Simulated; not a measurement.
## Response to strain in GeSe

Base system: GeSe in the GeS type structure (space group Pnma, No. 62; a = 10.961 Å, b = 3.876 Å, c = 4.432 Å; layered, stacked along the Cartesian x axis). Axes: x, y, z lie along a, b, c of the conventional cell.

Strains are applied to the cell and any free atomic positions relax; under biaxial strain the out-of-plane vector relaxes too.

Level of theory: plane-wave PAW DFT at the PBE-D3(BJ) level (unnamed code 420 eV), spin-orbit coupling left out.

Notes on the quantities. energy relative to the base: free energy F.

| change | energy relative to the base | space group | band gap | gap character | volume per atom |
|---|---|---|---|---|---|
| base | 0 meV/atom | Pnma (No. 62) | 0.73 eV | indirect, Γ–Z (67 % along) → Γ | 23.54 Å³ |
| biaxial strain +3.38 %, plane normal [001], relaxed out of plane | – | Pnma (No. 62) | 0.64 eV | – | 24.09 Å³ |
| uniaxial strain ε_xx = +2.42 % | +3.3 meV/atom | Pnma (No. 62) | 0.67 eV | indirect, k = (0, 0, 3/8) in the run's primitive reciprocal basis → Γ–Z (17 % along) | 24.11 Å³ |
| uniaxial strain ε_zz = −1.09 % | +0.7 meV/atom | Pnma (No. 62) | 0.64 eV | indirect, Γ–Z (67 % along) → Γ–Z (17 % along) | 23.28 Å³ |
| tensor shear ε_xy = −1.59 % | +1.2 meV/atom | P2_1/c (No. 14) | 0.74 eV | indirect, Γ–Z (67 % along) → Γ | 23.53 Å³ |

Stability against distortions was not tested. The D3 term's C6 switches between coordination references near this geometry, which can add small steps to energies. Labels are those of the standard path for the cell's own space group.
